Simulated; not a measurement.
Single solute atoms on Al sites of fcc Al, each beside a vacancy: the barrier for the solute to jump into the vacancy, counted from the relaxed pair on adjacent sites of that sublattice. PBE (plane waves to 420 eV, PAW), climbing-image NEB, 32 sites, 5×5×5 shifted, energies as single points at geometries from a coarser mesh; static nuclei, fixed cell, no finite-size correction. This jump alone does not carry the solute far: the vacancy must also move round it. All rows are spin-restricted. Spin-orbit coupling is left out.

```tsv
Solute (5d row)	Group	Jump length (Å)	Barrier (eV)
Hf	4	2.80	1.12
Ta	5	3.02	1.67
W	6	3.13	2.06
Os	8	3.24	2.03
Pt	10	3.11	?
Au	11	2.71	0.44
```

**Question.** Estimate the barrier of Pt by straight interpolation in the group number between its neighbours in the table, and compare with the computed value.

**Answer.** 2.03 + (0.44 − 2.03) × (10 − 8)/(11 − 8) ≈ 0.97 eV. The computed barrier is 0.87 eV, -0.10 eV from this estimate. Among these 6 solutes the barrier is highest for W (2.06 eV) and lowest for Au (0.44 eV).
